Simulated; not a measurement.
CO on the 1x1 (100) surface of rock-salt TiC (cut with top plane C + Ti), one in a 2x1 cell, energies for each (18.8 Å²). Energies are against CO(g), without zero-point or thermal terms; each row is named by its start.

Host crystal: rock-salt TiC, a metal or without a clear band gap (PBE).

The numbers are results of PBE (plane waves to 420 eV, PAW), not measurements.

Set-up: 18 atoms, 6.6 Å thick at the start under the adsorbate (thin: gaps and levels are the slab's own); mesh 5x10x1; 0.1 eV smearing; dipole correction on; 8 atoms held, the rest relaxed; each run with such symmetry as its start has; no spin, no spin-orbit, no U, no dispersion correction.

A negative adsorption energy means that the adsorbate is more stable on the surface than in its reference. Starts that drift may end in the same place. Heights count from the host atoms within 0.3 Å of the top one.

| starting site | E_ads (eV) | height (Å) | nearest host atom (Å) | bonded to | Δ work function (eV) | lateral drift (Å) |
|---|---|---|---|---|---|---|
| top C | -1.20 | 1.45 | C 1.32 | C | 0.81 | 0.0 |
| top Ti | -0.55 | 2.19 | Ti 2.20 | Ti | 0.35 | 0.0 |
| hollow C-C-Ti-Ti | 0.06 | 4.44 | C 4.64 | none within bonding distance | -0.34 | 0.0 |
| bridge C-Ti (span 2.2 Å) | -0.55 | 2.19 | Ti 2.20 | Ti | 0.35 | 1.1 |
